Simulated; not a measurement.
Take PtS2 in the CdI2 type structure (space group P-3m1, No. 164; layered, stacked along the Cartesian z axis) as the base.

```yaml
crystal:
  lattice:
    - [3.58364, 0.00000, 0.00000]
    - [-1.79182, 3.10352, 0.00000]
    - [0.00000, 0.00000, 4.65679]
  atoms:
    - { symbol: Pt, position: [0.00000, 0.00000, 0.00000] }
    - { symbol: S, position: [0.66667, 0.33333, 0.25897] }
    - { symbol: S, position: [0.33333, 0.66667, 0.74103] }
```

Calculations: plane-wave PAW DFT at the PBE-D3(BJ) level (unnamed code 420 eV), no spin-orbit coupling.

Before the change:

- Band gap: zero
- Gap character: absent

Now apply this change: a negative pressure, −1 GPa.

### Question
How does this affect the hole mass, band gap and gap character?

### Answer
The hole mass is 0.35 mₑ along z (across the layers), 0.77 mₑ in the layer plane (at Γ); the band gap becomes 0.25 eV (base: zero); the gap character goes from absent to indirect, Γ → k = (0, 0.267, -0.300) in the run's primitive reciprocal basis.

Spin-orbit coupling, missing from the scalar runs, can matter with Pt. Load acts through the strain it causes; cell and atoms are relaxed under it. Effective masses come from finite differences of ±0.01 Å⁻¹. Stability against distortions was not tested. All final runs are without spin polarisation. A zero or small gap of PtS2 can be the functional's error rather than a property of the material.
